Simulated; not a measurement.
**SnS2 (P6₃mc, No. 186; cell taken from a computed entry)**

Computed with r²SCAN0 (plane waves, PAW).

Run with plane-wave cutoff 520 eV, 9×9×2 k mesh (along the axes of the cell as run), Fermi–Dirac smearing 0.01 eV, scalar-relativistic PAW data made under PBE.

Cell: relaxed with PBEsol: a = 3.6511 Å, b = 3.6511 Å, c = 12.1575 Å, α = 90.00°, β = 90.00°, γ = 120.00°.

| Item | Value |
|---|---|
| band gap | 3.04 eV |
| smallest direct gap on the k points sampled | 3.29 eV |
| Γ–Γ gap | 4.03 eV |

Note: cell and atoms aren't relaxed at this level (largest force component 0.45 eV/Å, pressure -1.5 GPa); the cell has widely spaced layers and the level no dispersion term, so their spacing and the moduli can rest on weak binding.

Spin–orbit coupling is not included.

The computed numbers hold no vibrational or temperature effects.
